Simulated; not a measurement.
A relaxation of the atoms of a (001) slab of BaF2 (cut from a parent of space group no. 225; 12 atoms in the cell) with the program.

Computed with PBE, PAW files (plane waves).

```
CELL_PARAMETERS angstrom
      4.29308     0.00000     0.00000
     -4.29308     4.29308     0.00000
      0.00000     0.00000    24.89500
ATOMIC_POSITIONS crystal
  Ba 0.00000 0.00000 0.46874
  Ba 0.00000 0.50000 0.34370
  Ba 0.00000 0.00000 0.71882
  Ba 0.00000 0.50000 0.59378
  F  0.50000 0.00000 0.40622
  F  0.50000 0.50000 0.40622
  F  0.50000 0.50000 0.28118
  F  0.50000 0.00000 0.28118
  F  0.50000 0.00000 0.65630
  F  0.50000 0.50000 0.65630
  F  0.50000 0.50000 0.53126
  F  0.50000 0.00000 0.53126
```

Reference input (self-consistent single point, DFT, PBE, plane waves, PAW files): kpoints.mp_grid.grid = 6 6 1; hamiltonian.xc = pbe; hamiltonian.pseudopotentials = {kind: paw} (the program's default PAW files); scf.occupations.method = methfessel_paxton; scf.occupations.width = 0.1 eV; efield.axis = 3; efield.dipole_correction = true. This run's input differs from it in these lines:

```diff
@@ -33,2 +33,3 @@
     width: 0.1
+relax: {}
 output:
```

Log, with long lists cut:

```
   [... SCF lines of the steps left out ...]
relax step   1: F+E_penalty+E_count = -30282.90572712 eV  Δ(F+E_penalty+E_count) = +0.000e0 eV  max|allowed force component| = 2.038e0 eV/Å  Δτ_max = 0.0000 Å  (30 SCF iters, dr2 threshold 2.50e-6 eV, accepted)
relax step   2: F+E_penalty+E_count = -30283.91424844 eV  Δ(F+E_penalty+E_count) = -1.009e0 eV  max|allowed force component| = 9.439e-1 eV/Å  Δτ_max = 0.1950 Å  (12 SCF iters, dr2 threshold 1.00e-4 eV, accepted)
   [... lines left out ...]
relax step   6: F+E_penalty+E_count = -30284.26201604 eV  Δ(F+E_penalty+E_count) = +3.408e-4 eV  max|allowed force component| = 1.149e-1 eV/Å  Δτ_max = 0.0627 Å  (10 SCF iters, dr2 threshold 7.07e-7 eV, rejected (line search))
relax step   7: F+E_penalty+E_count = -30284.26463602 eV  Δ(F+E_penalty+E_count) = -2.279e-3 eV  max|allowed force component| = 1.429e-2 eV/Å  Δτ_max = 0.0313 Å  (11 SCF iters, accepted)
relax step   8: F+E_penalty+E_count = -30284.26474771 eV  Δ(F+E_penalty+E_count) = -1.117e-4 eV  max|allowed force component| = 3.249e-3 eV/Å  Δτ_max = 0.0091 Å  (9 SCF iters, accepted)
the relaxation is at rest under the 8 symmetry operations that the run kept from its start: a minimum is not shown …
Stability not checked (fill_not_monotonic)
Free energy (F): -30284.264748 eV
Internal energy: -30284.265335 eV  (E = F + TS)
E sigma→0 (E₀):  -30284.264895 eV
Entropy (-TS):   0.000587 eV (0.049 meV/atom)
Fermi energy:    0.095462 eV
Dipole field:    D = 0.285048 V/Å  (p = 0.722780 e·Å, saw-weighted, corrected)
Work function:   Φ+ = withheld (plateau slope 3.5e-2 eV/Å)   Φ− = 9.9783 eV
   [... lines left out ...]
Levels:          The Fermi level and band energies are counted from a zero that moves with the ramp; work functions are not
   [... lines left out ...]
    - { symbol: F, position: [0.5, 0.5, 0.2745196252866941] }
    - { symbol: F, position: [0.5, -2.9936715758826638e-36, 0.2745196252866941] }
    - { symbol: F, position: [0.5, -2.542430348103276e-35, 0.6738334933625844] }
    - { symbol: F, position: [0.5, 0.5, 0.6738334933625844] }
    - { symbol: F, position: [0.5, 0.5, 0.5397480072821393] }
    - { symbol: F, position: [0.5, 7.520687129656447e-36, 0.5397480072821393] }
```

The run converged. 

Summary of the result:
Free energy E − TS (on the zero of these files): -30284.2647 eV
Fermi level (on the code's own zero): 0.10 eV
Largest force (vector length): 0.003 eV/Å
Relaxation steps: 8

The starting cell comes from a database of computed structures (which also holds hypothetical and non-ambient phases and stackings), without a prior relaxation at this level. The slab is cut from that crystal, and its faces start unrelaxed. Its lattice was rescaled in the plane by a random factor within 2.5 % of one. Spin polarisation is off, though cut faces can carry moments; the slab shows no gap. It is polar, with Ba on one face and F on the other, so its dipole and missing gap belong to this unreconstructed cut and not to bulk BaF2, an insulator. Some electron density also reaches into the ramp of the dipole correction, which leaves the dipole, the field and the energy rough. The relaxation keeps the symmetry of its start, so its end need not be a minimum.

Cost on one core of a shared machine: roughly 4 min.

Keys are those of the program.
